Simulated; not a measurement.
## HfO2, response to strain

Start from HfO₂ (space group P4_2/nmc, No. 137; a = 3.605 Å, c = 5.265 Å). Axes: x, y, z lie along a, b, c of the conventional cell.

Strains are applied to the cell and any free atomic positions relax; under stress the whole cell relaxes.

Levels (PAW, earlier PAW set): PBE (420 eV, no spin-orbit coupling); r2SCAN (500 eV, no spin-orbit coupling); HSE06 (420 eV, without spin-orbit coupling); PBE+SOC (600 eV, with spin-orbit coupling).

Band gaps by level, all at the geometries relaxed with PBE:

```tsv
case	PBE	r2SCAN	HSE06	PBE+SOC
base	4.67 eV	5.20 eV	6.31 eV	–
uniaxial strain ε_yy = −3.20 %	4.60 eV	5.14 eV	6.24 eV	4.61 eV
uniaxial strain ε_yy = +0.61 %	4.65 eV	5.18 eV	6.28 eV	4.65 eV
uniaxial stress, 8 GPa tension along z	4.74 eV	5.28 eV	6.39 eV	–
```

Single points use the geometry relaxed with PBE. The hybrid gap comes from the SCF mesh plus the semilocal run's edge points and a few special points and is an upper bound. Differences between runs with and without spin-orbit coupling are approximate. With Hf present, leaving out spin-orbit coupling can change the band edges. Stability under load was not tested beyond the relaxation. This is not the structure that HfO2 has at room temperature and ambient pressure.
